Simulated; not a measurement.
Given:

End structure of a constructed model of the (0001) surface of hcp Hf (in the relaxation the top Hf plane sank by about 0.49 Å), a layer of Cr in place of the second plane (bottom of the slab: a bare face, its two planes held):

```yaml
crystal:
  lattice:
    - [3.20485, 0.00000, 0.00000]
    - [-1.60243, 2.77549, 0.00000]
    - [0.00000, 0.00000, 28.50000]
  atoms:
    - { symbol: Hf, position: [0.66667, 0.33333, 0.28533] }
    - { symbol: Hf, position: [0.33333, 0.66667, 0.37423] }
    - { symbol: Hf, position: [0.66667, 0.33333, 0.46441] }
    - { symbol: Hf, position: [0.33333, 0.66667, 0.55346] }
    - { symbol: Cr, position: [0.66667, 0.33333, 0.62814] }
    - { symbol: Hf, position: [0.33333, 0.66667, 0.69743] }
```

Set-up: 6 atoms, 12.2 Å thick at the start; mesh 13x13x1; 0.1 eV smearing; dipole correction on; 2 atoms held, the rest relaxed; symmetry of the start imposed; spin-polarised, ending with about 1.6 μB a cell; orders that need a larger cell were not tried, no spin-orbit, no U. It is one candidate, not shown to be the stable structure of the face.

Q: Estimate the work function of the top face that PBE run with an electronic-structure code returns for this input.

A: 4.11 eV
